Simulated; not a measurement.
Consider the following.

```
CELL_PARAMETERS angstrom
      3.80631    -0.00382     0.05593
     -0.00382     3.80821     0.00477
      0.05593     0.00477     3.83761
ATOMIC_POSITIONS crystal
  C  0.13976 0.07349 0.60449
  C  0.86024 0.92651 0.39551
  C  0.83656 0.57582 0.47741
  C  0.16344 0.42418 0.52259
  C  0.65798 0.04400 0.08683
  C  0.34202 0.95600 0.91317
  C  0.00000 0.00000 0.00000
  C  0.50000 0.50000 0.50000
```

No spin polarisation.

Level of theory: PBEsol (PAW, without spin-orbit coupling). k-mesh 12×12×12 (Γ-centred); smearing 0.05 eV (Fermi–Dirac).

Q: Predict the pressure (mean of the normal stresses, compression positive).

A: 40.7 GPa.

Q: What is the computed band gap?

A: Zero.

Q: Predict the space group.

A: P-1 (No. 2).

The cells carry an imposed strain or load. Stability against distortions was not tested. Under strain tensor (xx, yy, zz, yz, xz, xy) = (−0.30, −0.25, +0.52, +0.13, +1.47, −0.10) % the atoms, relaxed with the cell held fixed, collapsed into a different bonding network far below the base's energy. The pressure comes from this collapse, not from the small strain itself, and the base is not a stable minimum at this level. The cell was made from C (space group Pm-3n, No. 223; a hypothetical phase, not in the database extracts checked) by this change, followed by relaxing the atoms in the fixed cell: strain tensor (xx, yy, zz, yz, xz, xy) = (−0.30, −0.25, +0.52, +0.13, +1.47, −0.10) %.
